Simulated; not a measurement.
# A computed series for YN: response to strain and stress

Start from YN in the rock salt structure (space group Fm-3m, No. 225).

```yaml
crystal:
  lattice:
    - [0.00000, 2.44784, 2.44784]
    - [2.44784, 0.00000, 2.44784]
    - [2.44784, 2.44784, 0.00000]
  atoms:
    - { symbol: N, position: [0.00000, 0.00000, 0.00000] }
    - { symbol: Y, position: [0.50000, 0.50000, 0.50000] }
```

Cartesian axes are those of the cell as printed.

Strains are applied to the cell and any free atomic positions relax; under stress the whole cell relaxes.

Calculations: r2SCAN (PAW, no spin-orbit coupling).

Candidates:
(a) uniaxial stress, 0.5 GPa tension along x
(b) isotropic strain +2.04 %
(c) uniaxial strain ε_zz = +4.80 %
(d) isotropic strain −0.54 %
(e) uniaxial strain ε_xx = +1.57 %

Notes on the quantities. energy relative to the base: free energy F.

**Question.** Order them by energy relative to the base, lowest first.

**Answer.** (a) uniaxial stress, 0.5 GPa tension along x (0.0 meV/atom), (d) isotropic strain −0.54 % (+2.1 meV/atom), (e) uniaxial strain ε_xx = +1.57 % (+3.5 meV/atom), (b) isotropic strain +2.04 % (+27 meV/atom), (c) uniaxial strain ε_zz = +4.80 % (+29 meV/atom)

Beyond what the load breaks, stability against distortions was not tested.
